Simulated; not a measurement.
## A computed series for HgTe: response to strain

The parent structure is HgTe in the zinc blende structure (space group F-43m, No. 216; a = 6.510 Å). Axes: x, y, z lie along the cube axes.

Strains are applied to the cell and any free atomic positions relax.

The values are results of PBEsol (PAW; 420 eV plane waves; spin-orbit coupling left out), not measurements.

Candidates:
(a) tensor shear ε_xy = +2.00 %
(b) tensor shear ε_xy = +0.57 %
(c) tensor shear ε_xy = +1.71 %

Notes on the quantities. energy relative to the base: free energy F.

Order them by energy relative to the base, lowest first.

(b) tensor shear ε_xy = +0.57 % (+0.3 meV/atom), (c) tensor shear ε_xy = +1.71 % (+2.6 meV/atom), (a) tensor shear ε_xy = +2.00 % (+3.6 meV/atom)

Whether these cells are dynamically stable was not tested. All final runs are without spin polarisation.
